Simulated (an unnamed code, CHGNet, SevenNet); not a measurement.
# How the equilibrium lattice constant a of Pt3In (Pm-3m, No. 221, 4 atoms in the cell; start mp-20516) moves with the method

No measured value is used here.

```
level (code)     value (Å)
---------------  ---------
CHGNet 0.3.0         4.051
CHGNet-r²SCAN        4.019
SevenNet-0           4.053
LDA (unnamed code)           ___
PBE (unnamed code)         4.049
PBEsol (unnamed code)      3.993
r²SCAN (unnamed code)        ___
```

Some entries are withheld; supply them.


- LDA (unnamed code), value (Å): 3.965
- r²SCAN (unnamed code), value (Å): 4.015

The crystal itself was run without spin with LDA, PBE, PBEsol, r²SCAN; a magnetic state was not tried in these runs. Density-functional levels without +SOC have no spin–orbit coupling. CHGNet 0.3.0, CHGNet-r²SCAN, SevenNet-0, LDA, PBE, PBEsol, r²SCAN: the relaxation could not lower the start's symmetry, so the cell can be a saddle point above a distorted one. Cutoffs differ between the levels. The unnamed code's density-functional and Hartree–Fock values are scalar-relativistic unless marked +SOC, with PAW data made under PBE.

Machine-learned potentials (CHGNet 0.3.0, CHGNet-r²SCAN, SevenNet-0) are trained on DFT data: a solid inside that data is no test of them.

A start named mp-… is a Materials Project structure, which need not be a measured phase.
